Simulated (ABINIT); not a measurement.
## A self-consistent single point of HfMg₆Sn (Amm2, 8 atoms in the cell) with ABINIT

Method: PBEsol, norm-conserving pseudopotentials (PseudoDojo nc-sr-04 PBEsol standard) (plane waves; ABINIT 10.0.3).

Input:

```
# HfMg6Sn, PseudoDojo nc-sr-04 PBEsol standard
pp_dirpath "./"
pseudos "Mg.upf, Hf.upf, Sn.upf"
acell 4.9824200000 6.4121882317 6.4121882317 Angstrom
rprim
         1.0000000000    0.0000000000    0.0000000000
         0.0000000000    0.5077073352    0.8615296059
         0.0000000000   -0.5077073352    0.8615296059
natom 8
ntypat 3
znucl 12 72 50
typat 1 1 1 1 1 1 2 3
xred
         0.5000000000    0.3326100000    0.8337500000
         0.5000000000    0.8337500000    0.3326100000
         0.5000000000    0.3329800000    0.3329800000
         0.0000000000    0.1734000000    0.6639000000
         0.0000000000    0.6639000000    0.1734000000
         0.0000000000    0.1659900000    0.1659900000
         0.0000000000    0.6691100000    0.6691100000
         0.5000000000    0.8282600000    0.8282600000
ecut 42
occopt 7
tsmear 0.00734986
nband 54
kptopt 1
ngkpt 4 3 3
nshiftk 1
shiftk 0 0 0
nstep 60
tolvrs 1.0e-12
prtwf 0
prtden 0
prtvol 1
enunit 2
```

Output, abridged:

```
 Symmetries : space group Am m 2 (# 38); Bravais oC (1-face-center ortho.)

 -outvars: echo values of preprocessed input variables --------
            acell      9.4154092790E+00  1.2117279670E+01  1.2117279670E+01 Bohr
             ecut      4.20000000E+01 Hartree
           enunit           2
              ixc     -116133
         kptrlatt        4    0    0      0    3    0      0    0    3
          kptrlen      3.63518390E+01
            natom           8
            nband          54
            ngfft          60      72      72
             nkpt          12
            nstep          60
             nsym           4
           ntypat           3
           occopt           7
            rprim      1.0000000000E+00  0.0000000000E+00  0.0000000000E+00
                       0.0000000000E+00  5.0770733520E-01  8.6152960590E-01
                       0.0000000000E+00 -5.0770733520E-01  8.6152960590E-01
          spgroup          38
           tolvrs      1.00000000E-12
           tsmear      7.34986000E-03 Hartree
            typat      1  1  1  1  1  1  2  3
             xred      5.0000000000E-01  3.3261000000E-01  8.3375000000E-01
                       5.0000000000E-01  8.3375000000E-01  3.3261000000E-01
                       5.0000000000E-01  3.3298000000E-01  3.3298000000E-01
                       0.0000000000E+00  1.7340000000E-01  6.6390000000E-01
                       0.0000000000E+00  6.6390000000E-01  1.7340000000E-01
                       0.0000000000E+00  1.6599000000E-01  1.6599000000E-01
                       0.0000000000E+00  6.6911000000E-01  6.6911000000E-01
                       5.0000000000E-01  8.2826000000E-01  8.2826000000E-01
            znucl       12.00000   72.00000   50.00000

== DATASET  1 ==================================================================

 Real(R)+Recip(G) space primitive vectors, cartesian coordinates (Bohr,Bohr^-1):
 R(1)=  9.4154093  0.0000000  0.0000000  G(1)=  0.1062089  0.0000000  0.0000000
 R(2)=  0.0000000  6.1520318 10.4393952  G(2)=  0.0000000  0.0812740  0.0478955
 R(3)=  0.0000000 -6.1520318 10.4393952  G(3)=  0.0000000 -0.0812740  0.0478955
 Unit cell volume ucvol=  1.2093809E+03 bohr^3
 Angles (23,13,12)=  6.10224736E+01  9.00000000E+01  9.00000000E+01 degrees

 getcut: wavevector=  0.0000  0.0000  0.0000  ngfft=  60  72  72
         ecut(hartree)=     42.000   => boxcut(ratio)=   2.03695

12 -116133 1 -1 1510                          pspcod,pspxc,lmax,lloc,mmax
     nproj     2     2     0     0

12 -116133 3 -1 1656                          pspcod,pspxc,lmax,lloc,mmax
     nproj     2     2     2     2

12 -116133 3 -1 1630                          pspcod,pspxc,lmax,lloc,mmax
     nproj     2     2     2     2

   1.13577152E+04                                ecore*ucvol(ha*bohr**3)

_setup2: Arith. and geom. avg. npw (full set) are   15717.528   15717.524

--- !BeginCycle
solver: {iscf: 7, nstep: 60, nline: 4, wfoptalg: 0, }
tolerances: {tolvrs: 1.00E-12, }
...

     iter   Etot(hartree)      deltaE(h)  residm     vres2
 ETOT  1  -490.07205728331    -4.901E+02 4.670E-01 2.651E+02
 ETOT  2  -490.86816427143    -7.961E-01 1.760E-02 7.953E+01
 ETOT  3  -490.87391682738    -5.753E-03 1.494E-02 2.331E+00
 ETOT  4  -490.87403533836    -1.185E-04 2.558E-03 4.024E-02
 ETOT  5  -490.87403796873    -2.630E-06 1.183E-03 1.326E-02
 ETOT  6  -490.87403897488    -1.006E-06 8.881E-04 3.488E-03
   [... 2 lines left out ...]
 ETOT  9  -490.87403923513    -9.376E-10 3.001E-04 1.178E-07
 ETOT 10  -490.87403923512     1.285E-11 2.954E-04 2.166E-09
 ETOT 11  -490.87403923514    -1.876E-11 1.426E-04 1.572E-10
 ETOT 12  -490.87403923513     1.205E-11 1.578E-04 3.590E-12
 ETOT 13  -490.87403923514    -1.387E-11 7.384E-05 5.844E-14

 At SCF step   13       vres2   =  5.84E-14 < tolvrs=  1.00E-12 =>converged.

 Cartesian components of stress tensor (hartree/bohr^3)
  sigma(1 1)=  3.43705673E-05  sigma(3 2)=  0.00000000E+00
  sigma(2 2)=  3.57990452E-05  sigma(3 1)=  0.00000000E+00
  sigma(3 3)=  4.47550978E-05  sigma(2 1)=  0.00000000E+00

 ----iterations are completed or convergence reached----

 reduced coordinates (array xred) for    8 atoms
       0.500000000000      0.332610000000      0.833750000000
       0.500000000000      0.833750000000      0.332610000000
       0.500000000000      0.332980000000      0.332980000000
       0.000000000000      0.173400000000      0.663900000000
       0.000000000000      0.663900000000      0.173400000000
       0.000000000000      0.165990000000      0.165990000000
       0.000000000000      0.669110000000      0.669110000000
       0.500000000000      0.828260000000      0.828260000000
 cartesian forces (eV/Angstrom) at end:
    1     -0.00000000000000     0.00234246581182     0.00586578320574
    2     -0.00000000000000    -0.00234246581182     0.00586578320574
    3     -0.00000000000000    -0.00000000000000    -0.01390364183574
    4     -0.00000000000000    -0.03846306474642    -0.02911685962073
    5     -0.00000000000000     0.03846306474642    -0.02911685962073
    6     -0.00000000000000     0.00000000000000     0.00534703353668
    7     -0.00000000000000     0.00000000000000     0.12222849541115
    8     -0.00000000000000     0.00000000000000    -0.06716973428209
 frms,max,avg= 3.1890220E-02 1.2222850E-01   0.000E+00  0.000E+00  3.733E-04 e/A
 length scales=  9.415409279012 12.117279670425 12.117279670425 bohr
              =  4.982420000000  6.412188231700  6.412188231700 angstroms
 Fermi (or HOMO) energy (hartree) =   0.17652   Average Vxc (hartree)=  -0.35309
 Eigenvalues (hartree) for nkpt=  12  k points:
 kpt#   1, nband= 54, wtk=  0.02778, kpt=  0.0000  0.0000  0.0000 (reduced coord)
  -2.61282   -2.59879   -2.59876   -2.59433   -2.59430   -2.59004   -2.12109   -1.39889
  -1.39863   -1.39842   -1.38580   -1.38541   -1.38537   -1.38536   -1.38350   -1.38338
  -1.38107   -1.38101   -1.38096   -1.38049   -1.37972   -1.37963   -1.37717   -1.37655
  -1.37490   -0.96867   -0.96634   -0.96501   -0.59889   -0.59872   -0.59798   -0.59788
  -0.59748   -0.14014    0.00490    0.04979    0.05235    0.08704    0.09654    0.09923
   0.09997    0.13056    0.16255    0.18150    0.22069    0.22434    0.25633    0.27048
   0.28161    0.28558    0.28769    0.30605    0.30668    0.32834
      occupation numbers for kpt#   1
   2.00000    2.00000    2.00000    2.00000    2.00000    2.00000    2.00000    2.00000
   2.00000    2.00000    2.00000    2.00000    2.00000    2.00000    2.00000    2.00000
   2.00000    2.00000    2.00000    2.00000    2.00000    2.00000    2.00000    2.00000
   2.00000    2.00000    2.00000    2.00000    2.00000    2.00000    2.00000    2.00000
   2.00000    2.00000    2.00000    2.00000    2.00000    2.00000    2.00000    2.00000
   2.00000    2.00000    1.99282    0.33844    0.00000    0.00000    0.00000    0.00000
   0.00000    0.00000    0.00000    0.00000    0.00000    0.00000
 prteigrs : prtvol=0 or 1, do not print more k-points.

 Fermi (or HOMO) energy (eV) =   4.80340   Average Vxc (eV)=  -9.60812
 Eigenvalues (   eV  ) for nkpt=  12  k points:
 kpt#   1, nband= 54, wtk=  0.02778, kpt=  0.0000  0.0000  0.0000 (reduced coord)
 -71.09853  -70.71666  -70.71590  -70.59537  -70.59463  -70.47869  -57.71770  -38.06585
 -38.05853  -38.05289  -37.70960  -37.69884  -37.69784  -37.69752  -37.64704  -37.64362
 -37.58087  -37.57915  -37.57780  -37.56491  -37.54396  -37.54158  -37.47467  -37.45784
 -37.41297  -26.35882  -26.29556  -26.25926  -16.29675  -16.29204  -16.27192  -16.26914
 -16.25819   -3.81345    0.13334    1.35494    1.42461    2.36842    2.62707    2.70031
   2.72019    3.55283    4.42318    4.93878    6.00537    6.10471    6.97510    7.36017
   7.66307    7.77102    7.82850    8.32796    8.34532    8.93461
 prteigrs : prtvol=0 or 1, do not print more k-points.

--- !EnergyTerms
comment             : Components of total free energy in Hartree
kinetic             :  2.64587843695246E+02
hartree             :  1.52357959018142E+02
xc                  : -8.27056482217197E+01
Ewald energy        : -2.52145633559911E+02
psp_core            :  9.39134661523335E+00
local_psp           : -4.37257036144639E+02
non_local_psp       : -1.45098283799582E+02
internal            : -4.90869452397230E+02
'-kT*entropy'       : -4.58683790926457E-03
total_energy        : -4.90874039235140E+02
total_energy_eV     : -1.33573619085361E+04
band_energy         : -9.57061721227369E+01
...

-Cartesian components of stress tensor (GPa)         [Pressure= -1.1271E+00 GPa]
- sigma(1 1)=  1.01121683E+00  sigma(3 2)=  0.00000000E+00
- sigma(2 2)=  1.05324409E+00  sigma(3 1)=  0.00000000E+00
- sigma(3 3)=  1.31674021E+00  sigma(2 1)=  0.00000000E+00

 Calculation completed.
```

The run converged in 13 iterations.

The starting cell comes from a database of computed structures (which also holds hypothetical and non-ambient phases and stackings), without a prior relaxation at this level.

Cost on one core of a shared machine: roughly 7 min.
